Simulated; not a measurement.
Subject: the energy of the reaction as written. Reaction: 2 B (R-3m) + 6 C (graphite) → cell A. Negative: the products are lower in energy.

Cell A: a sheet of composition B2C6, 8 atoms, hexagonal cell of 5.16 Å (23.1 Å²), symmetry P6/mmm within 0.02 Å, 0.0 Å thick under 16 Å of vacuum, in-plane vectors relaxed; planes from bottom to top: B2C6, all atoms in one plane; a model cell; spin state with PBE: run without spin, k-point mesh 12×12×1.
```yaml
crystal:
  lattice:
    - [5.16499, 0.00000, 0.00000]
    - [-2.58250, 4.47301, 0.00000]
    - [0.00000, 0.00000, 16.00000]
  atoms:
    - { symbol: C, position: [0.15873, 0.31747, 0.50000] }
    - { symbol: C, position: [0.31747, 0.15873, 0.50000] }
    - { symbol: C, position: [0.15873, 0.84127, 0.50000] }
    - { symbol: B, position: [0.33333, 0.66667, 0.50000] }
    - { symbol: B, position: [0.66667, 0.33333, 0.50000] }
    - { symbol: C, position: [0.84127, 0.15873, 0.50000] }
    - { symbol: C, position: [0.68253, 0.84127, 0.50000] }
    - { symbol: C, position: [0.84127, 0.68253, 0.50000] }
```

Reference: B (R-3m), 12 atoms in the cell, k-point mesh 8×8×8 on the run's own vectors. Conventional cell: a = b = 4.8609 Å, c = 12.4623 Å, α = β = 90.00°, γ = 120.00°.

Reference: C (graphite, P6₃/mmc), 4 atoms in the cell, k-point mesh 18×18×6 on the run's own vectors. Conventional cell: a = b = 2.465 Å, c = 6.742 Å, α = β = 90.00°, γ = 120.00°.

All numbers come from an electronic-structure code, plane waves with PAW, the program's default PAW set, cutoff 500 eV. The structures are at rest with PBE+D3(BJ); other levels are single points on them. Neutral cells; Fermi-Dirac smearing of at most 0.05 eV in the solids, energies taken to zero width. The lattices are those relaxed with PBE+D3(BJ), so at other levels the solids can be strained, which adds to the spread. A dispersion term (D3(BJ), or D4 for r2SCAN) was computed beside these levels and is taken off wherever the name lacks it. The PAW files were made for PBE and serve at the other functionals too. Space groups of crystals are read within 0.01 Å. Static lattices, no vibrational contributions. Cells are local rest points, mostly with their start's symmetry. Cell A has symmetry P6/mmm within 0.02 Å and got no random move, so less symmetric positions, which may lie lower, weren't tried.

Task: Predict the value from r2SCAN.

Result: 1.54 eV, for 2 B (R-3m) + 6 C (graphite) → cell A.

Task: What do the other levels give, and how wide is the spread?

Result: 
```json
[
 {"Level": "r2SCAN+D4", "value (eV)": "1.91", "less r2SCAN": "0.37"}
]
```

The levels shown span 0.37 eV, from r2SCAN (1.54) to r2SCAN+D4 (1.91).
